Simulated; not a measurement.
CdS under load (space group P6_3mc), PBE with spin-orbit coupling, rigid bands. Condition of this run: hydrostatic pressure of 1.6 GPa (compression positive) (the target of the relaxation). Band gap 1.28 eV, N_c = 1.35e18 cm⁻³ and N_v = 4.46e19 cm⁻³ at 300 K, conductivity masses along x (a = (4.09, 0.00, 0.00) Å; b = (-2.05, 3.54, 0.00) Å; c = (0.00, 0.00, 6.66) Å) of 0.153 mₑ (electrons) and 1.14 mₑ (holes). Take k_BT = 0.02585 eV.

Task: What thermal injection velocity √(2k_BT/πm) limits a ballistic channel along the direction named?

Result: 1.38e7 cm/s for electrons and 5.04e6 cm/s for holes, a ratio of √(m_h/m_e) = 2.73, for dilute carriers.

Task: Find the intrinsic carrier density and the intrinsic Fermi level.

Result: n_i = √(N_c N_v) exp(−E_g/2k_BT) = 7.76e18 × exp(−24.76) = 1.4e8 cm⁻³. The level lies (k_BT/2) ln(N_v/N_c) = 45 meV from mid-gap (positive towards the conduction band). Each 0.1 eV added to the gap lowers n_i by a factor of 6.9.

Task: A film of it is 8 nm thick, with its normal along the direction named. Estimate the confinement energies in an infinite well.

Result: ħ²π²/(2m t²) = 0.376 eV·nm²/(m/mₑ × t²) gives 38.4 meV for electrons and 5.15 meV for holes, so the gap would widen to about 1.32 eV. Finite barriers and nonparabolic bands lower this, and with several valleys or bands the heaviest mass along the normal sets the lowest level, not this average.

Rigid bands with the computed gap, which PBE puts far too low for CdS, so the real intrinsic density is many orders of magnitude smaller; masses take one relaxation time for all states. Geometry: cell and atoms relaxed with PBEsol.
